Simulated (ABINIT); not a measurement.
# σxx against uniaxial strain in rock-salt MgSe (space group 225): C11 (ABINIT, PBE)

```yaml
crystal:
  lattice:
    - [0.00000, 2.75492, 2.75492]
    - [2.71360, 0.00000, 2.75492]
    - [2.71360, 2.75492, 0.00000]
  atoms:
    - { symbol: Mg, position: [0.00000, 0.00000, 0.00000] }
    - { symbol: Se, position: [0.50000, 0.50000, 0.50000] }
```

Method: PBE, norm-conserving pseudopotentials (PseudoDojo nc-sr-05 PBE standard) (plane waves; ABINIT). Settings: pseudos = [Mg.upf, Se.upf]; ecut = 56 Ha; ixc = 11; occopt = 3; tsmear = 0.00036749 Ha; ngkpt = 12 12 12; nshiftk = 1; shiftk = 0 0 0; potentials = PseudoDojo nc-sr-05 PBE standard; nband = 18; kptopt = 1; nstep = 80; tolvrs = 1e-12. The cell above is the first row's. The rows stretch one cube axis (x) by the strain ε and hold the other two. Stress is positive in tension. In all rows fractional positions and the k mesh are held.

| ε (%) | σxx (GPa) |
|---|---|
| -1.5 | ? |
| -1.0 | -1.21 |
| -0.5 | -0.58 |
| 0.0 | 0.01 |
| 0.5 | 0.56 |
| 1.0 | 1.08 |
| 1.5 | 1.58 |
| 2.0 | 2.04 |

Problem. Fit σxx against ε with a parabola, and predict the withheld value at ε = -1.5.

Solution. Least squares gives σxx = 0.005 + 1.1462·ε - 0.0648·ε². Residuals (row less fit): -0.004, 0.004, 0.005, -0.002, -0.006, 0.002, 0.002; standard error 0.005 (degrees of freedom: 4). The slope at ε = 0, 1.1462 GPa per cent, gives C11 ≈ 100 × 1.1462 = 115 GPa, for the static lattice. At the withheld row, σxx = 0.005 + 1.1462 × (-1.5) - 0.0648 × (-1.5)² = -1.860 GPa. The calculation gives -1.87 GPa, 0.010 GPa below the prediction (0.3 % of the range of σxx in the table). The row lies outside the fitted rows, so this is an extrapolation. From the scatter of the fitted rows alone, a prediction at this place has a standard error of 0.010 GPa, so the miss is 1.0 times that.

Carrying the step between the two nearest rows on in a straight line would have given -1.84, off by 0.03; series whose last step already gives the withheld value aren't shown. The reference cell has the volume at which an earlier scan in this program and functional put its minimum by a fit. This is one of several polymorphs. The runs keep the symmetry of the cell, so they don't test it for distortions. The unstrained cell stands at a pressure of -0.01 GPa, and the constants belong to that pressure. By symmetry this strain leaves no force on the atoms; the largest in the rows is 0.000 eV/Å. Cutoffs and mesh are single choices, not tested for convergence of this quantity. Series with a scatter that would blur these digits, or in which a gap closes, are not shown. Strain series were run only where this level's volume lies within 10 % of a first guess from the measured size.
